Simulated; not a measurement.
## The (110) surface of zinc-blende CdS (a metastable polymorph) in its 1x1 cell (cut with top plane Cd + S, bottom plane Cd + S), outermost plane spacing 2.10 Å in the ideal cut

All values below come from r2SCAN, at the PBE geometry (plane waves to 500 eV, PAW).

Model: 14-atom slab, Cd7S7, 12.6 Å thick at the start, 6x5x1 mesh, Fermi-Dirac 0.025 eV, dipole correction, single point; on the structure that PBE left under its start's symmetry; no spin, no spin-orbit, no U.

surface energy (mean of both faces): 0.46 J/m²
ionisation potential (bulk valence edge below the top vacuum level): 6.34 eV
electron affinity (the ionisation potential less the bulk band gap): 4.85 eV
cost: very roughly 2.1 core-minutes
